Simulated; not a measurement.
Zn vacancy + In on the Zn site in wurtzite ZnO (start: the Zn site; Zn 3.25 Å away; 96-site cell, 2×2×2 shifted sampling). All values below come from PBE, PAW (plane waves to 420 eV). Total energies of the localised charge states, counted from that of charge 0, and their image corrections (point charge with alignment); the host's valence-band maximum lies at 6.706 eV on the cells' energy zero and its gap is 0.74 eV.

| charge | moment (μB) | E − E(first) (eV) | correction (eV) |
|---|---|---|---|
| 0 | 1.0 | 0.000 | 0.000 |
| −1 | not spin-polarised | 6.706 | 0.246 |

Question: Derive the transition levels above the valence-band maximum and say which of them are thermodynamic.

Answer: A level is the Fermi energy at which two charges have equal formation energy: ε(q/q′) = [E(q′) + corr(q′) − E(q) − corr(q)] / (q − q′) − E_VBM.
ε(0/−1) = [(6.706 + 0.246) − (0.000 + 0.000)] / 1 − 6.706 = 0.25 eV
Thermodynamic levels at least 0.1 eV inside the gap: (0/−1) at 0.25 eV. Without the correction this level would lie at the valence-band maximum, so its whole depth comes from the image correction, and this one cell doesn't settle how deep it is. PBE also strongly underestimates the gap of ZnO and tends to spread acceptor holes too widely, so the level isn't a prediction for the real material. Charges with a result: 0, −1. Others weren't obtained, and one of them could lie lower, also by skipping a charge. The geometries come from one start. Flagged in the runs: a host whose relaxation on this sampling wasn't shown to rest, a strain field that reaches the edge of the cell.
